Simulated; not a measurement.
We consider wurtzite ZnTe (metastable phase), described by r²SCAN+rVV10 (PAW).

Run with plane-wave cutoff 560 eV, 12×12×6 k mesh (along the axes of the cell as run), Fermi–Dirac smearing 0.01 eV, scalar-relativistic PAW data made under PBE.

The cell is scaled about its equilibrium volume:

Shape and atoms are relaxed at each volume.

```json
[
 {"V (Å³/atom)": "26.998", "P (GPa)": "2.32", "direct gap at Γ (eV)": "2.061", "c (Å)": "6.978", "a (Å)": "4.227"},
 {"V (Å³/atom)": "27.561", "P (GPa)": "1.10", "direct gap at Γ (eV)": "1.978", "c (Å)": "7.024", "a (Å)": "4.257"},
 {"V (Å³/atom)": "28.123", "P (GPa)": "0.00", "direct gap at Γ (eV)": "1.877", "c (Å)": "7.066", "a (Å)": "4.287"},
 {"V (Å³/atom)": "28.685", "P (GPa)": "-0.98", "direct gap at Γ (eV)": "1.778", "c (Å)": "7.109", "a (Å)": "4.317"},
 {"V (Å³/atom)": "29.248", "P (GPa)": "-1.86", "direct gap at Γ (eV)": "1.680", "c (Å)": "7.155", "a (Å)": "4.345"}
]
```

A straight line through the gaps at Γ against ln V gives a volume deformation potential dE_g(Γ)/d ln V of -4.8 eV: the gap at Γ widens under compression.

Note: the bulk modulus comes from volumes at which shape and atoms were relaxed.

Spin–orbit coupling is not included; with these elements it can move the gap by several tenths of an eV or more.
